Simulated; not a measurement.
Base system: Li in the bcc (W type) structure (space group Im-3m, No. 229; a = 3.4345 Å).

One thing is altered: a hydrostatic pressure of 4.5 GPa.

Levels (PAW, earlier PAW set): PBEsol (420 eV, no SOC); r2SCAN (500 eV, spin-orbit coupling left out).

The geometry is relaxed with PBEsol.

- PBEsol pressure = 4.5 GPa

Question: How does going to r2SCAN change the pressure?

Answer: The pressure goes up by 0.8 GPa (4.5 GPa → 5.3 GPa).

Single points use the geometry relaxed with PBEsol. Their cutoffs differ, which shifts pressures a little. Load acts through the strain it causes; cell and atoms are relaxed under it. Stability against distortions was not tested.
